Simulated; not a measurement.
Start of a relaxation of tetragonal WSi2 (0 0 1) on zinc-blende GaSb (0 0 1) (film strained to the substrate, started from cuts of the bulks and a machine-learned relaxation; slabs Ga6Sb5 and W6Si16, which can lie off the formulas), prepared with a machine-learned potential:

```xyz
33
Lattice="4.3930 0.0000 0.0053 0.0000 4.3930 -0.0056 -0.3263 -1.5066 33.3478" Properties=species:S:1:pos:R:3 pbc="T T T"
Ga    -0.0115     0.0478     4.2193
Ga     2.1330     1.8457     1.1107
Ga     0.0280     0.0073    10.4383
Ga     2.2098     2.2134     7.3183
Ga    -0.6000     0.0792    16.6093
Ga     2.2243     2.2141    13.5428
Sb    -0.0381     2.2318     2.5897
Sb     0.0127     2.2033     8.8749
Sb     2.1845     0.0190     5.7550
Sb     0.0118     2.2448    15.1737
Sb     2.2226     0.0144    12.0103
W      0.3126     1.5130    25.5348
W      2.7266    -0.8508    25.5485
Si     0.5998    -0.4993    18.7060
Si     2.5939     1.0521    18.6319
Si     0.3848     1.6645    19.9394
Si     2.6731    -0.9894    20.0319
W      0.4475    -0.6261    21.4201
W      2.6126     1.2750    21.3941
Si     0.3972     1.5915    22.7801
Si     2.6500    -0.9484    22.8043
Si     0.5344    -0.6568    24.1598
Si     2.5107     1.3115    24.1523
Si     0.5638    -0.6849    26.9396
Si     2.4671     1.3515    26.9300
Si     0.2273     1.4253    28.3146
Si     2.8019    -0.7555    28.2924
W      0.5660    -0.7819    29.6989
W      2.4513     1.4593    29.6752
Si     0.1599     1.3686    31.1504
Si     2.8239    -0.7089    31.0588
Si     0.7789    -0.8303    32.4565
Si     2.3235     1.5964    32.3938
```

Level of theory: PBE (plane waves to 420 eV, PAW). Spin–orbit coupling is left out; the runs are not spin-polarised. Its k-point mesh 7×7×1, Fermi–Dirac width 0.05 eV.

Held fixed: cell quantities a, b, gamma; free forces relaxed under 0.04 eV/Å.

Question: What does it relax into, and how much energy is released?

Answer: The energy falls by 2.485 eV, and the end has space group P1.

```xyz
33
Lattice="4.3929 0.0001 0.0177 0.0001 4.3927 -0.0460 -0.2315 -1.8139 32.7418" Properties=species:S:1:pos:R:3 pbc="T T T"
Ga    -0.2546    -0.1348     4.0402
Ga     1.9221     2.0144     0.8332
Ga    -0.2773    -0.0666    10.2630
Ga     1.9334     2.0966     7.1394
Ga    -0.3599     0.0523    16.5678
Ga     1.9050     2.1618    13.3624
Sb    -0.2735     2.0437     2.4398
Sb    -0.2694     2.1130     8.6855
Sb     1.9365    -0.1165     5.6064
Sb    -0.3006     2.2202    14.9301
Sb     1.9120    -0.0508    11.8280
W      0.6274     1.1860    25.0592
W      2.8251    -1.0059    25.0911
Si     0.8352    -1.1757    18.3756
Si     2.6633     1.2054    18.3383
Si     0.5965     1.1093    19.6767
Si     2.9004    -1.0429    19.6947
W      0.6576    -1.0557    21.0700
W      2.8276     1.1547    21.0513
Si     0.6318     1.1582    22.3780
Si     2.8421    -1.0322    22.4084
Si     0.6352    -1.0231    23.7351
Si     2.8280     1.1759    23.7205
Si     0.6223    -0.9967    26.4294
Si     2.8197     1.2050    26.4153
Si     0.6209     1.2095    27.7410
Si     2.8112    -0.9736    27.7726
W      0.6059    -0.9793    29.0969
W      2.8165     1.2434    29.0823
Si     0.6299     1.1916    30.4483
Si     2.7832    -0.8975    30.4803
Si     0.5144    -1.1223    31.8044
Si     2.8934     1.4475    31.7826
```
